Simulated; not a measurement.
**Bi2Te3 (1×1) on InTe (1×1), started at parallel, no shift (facing atoms over hollows or bridges; InTe a predicted or substrate-bound sheet, here free; layers strained to one cell)**

Values marked by level come from PBE+D3(BJ) (plane waves to 420 eV, PAW); PBE+D3(BJ) with spin-orbit coupling (plane waves to 420 eV, PAW); HSE06 (plane waves to 420 eV, PAW). Geometries and values that name no level are of the first. Values not marked SOC have no spin–orbit coupling. Its k-point mesh 9×9×1, Fermi–Dirac width 0.01 eV. HSE06 ran on meshes of its own (6×6×1); its edges and gaps are taken over the mesh and over extra points off it, mostly where PBE has its edges. A dipole correction is on.

The gap between facing atomic planes is 3.06 Å and the step of the vacuum level across the stack (top less bottom) comes out as +0.01 eV. The in-plane strain of Bi2Te3 against the same sheet relaxed alone comes out as -1.0 %. The interaction energy of the frozen layers is -21.3 meV/Å² and the interaction energy without the D3 term at this geometry comes out as +1.7 meV/Å². The PBE gap over the mesh and listed points off it comes out as 0.91 eV, direct and the valence and conduction edges under the vacuum level of the lower face is 5.09 and 4.18 eV. The HSE06 gap at the same geometry is 1.35 eV and the PBE+SOC gap at the same geometry is 0.12 eV. The valence and conduction offsets, upper less lower, from the shift of the potential inside the sheets is +0.16 and -0.31 eV, the pair of offsets from the separate layers' vacuum levels is +0.14 and -0.33 eV and the alignment is type I (straddling).

```
CELL_PARAMETERS angstrom
      4.31236     0.00000     0.00000
     -2.15618     3.73461     0.00000
      0.00000     0.00000    34.08000
ATOMIC_POSITIONS crystal
  Te 0.66667 0.33333 0.26213
  In 0.33333 0.66667 0.30336
  In 0.33333 0.66667 0.38523
  Te 0.66667 0.33333 0.42668
  Te 0.33333 0.66667 0.51656
  Bi 0.66667 0.33333 0.56819
  Te 0.00000 0.00000 0.62858
  Bi 0.33333 0.66667 0.68910
  Te 0.66667 0.33333 0.74070
```
